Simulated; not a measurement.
Lowest of 6 computed structures of the (100) face of alpha tin against the chemical potentials of H and Cl, with its surface energy in J/m². Each slab's bottom is built like the top and closed by H; its share is half the symmetric H-closed slab's excess energy. Atoms count from the bulk crystal, ½ H2 and ½ Cl2 at 0 K; no zero-point or thermal terms; pairings within the small cells named, not the largest reconstructions. Small differences also carry the error of unlike k-meshes. Structures: A: 1 pair of surface atoms bonded, no caps; B: 1 pair of surface atoms bonded, Cl on every dangling bond.

All values below come from PBE (plane waves to 420 eV, PAW).

```
Δμ(H) (eV)  Δμ(Cl) = -2.6 eV  Δμ(Cl) = -2.2 eV  Δμ(Cl) = -1.9 eV  Δμ(Cl) = -1.6 eV  Δμ(Cl) = -1.3 eV
----------  ----------------  ----------------  ----------------  ----------------  ----------------
-1.6                  A 0.52            A 0.52            A 0.52            B 0.40            B 0.18
-1.3                  A 0.52            A 0.52            A 0.52        (withheld)            B 0.18
-1.0                  A 0.52            A 0.52            A 0.52            B 0.40            B 0.18
-0.7                  A 0.52            A 0.52            A 0.52            B 0.40        (withheld)
-0.4              (withheld)        (withheld)            A 0.52            B 0.40        (withheld)
```

Q: Some entries are withheld; supply them.

A: 
- -1.3, Δμ(Cl) = -1.6 eV: B 0.40
- -0.7, Δμ(Cl) = -1.3 eV: B 0.18
- -0.4, Δμ(Cl) = -2.6 eV: A 0.52
- -0.4, Δμ(Cl) = -2.2 eV: A 0.52
- -0.4, Δμ(Cl) = -1.3 eV: B 0.18
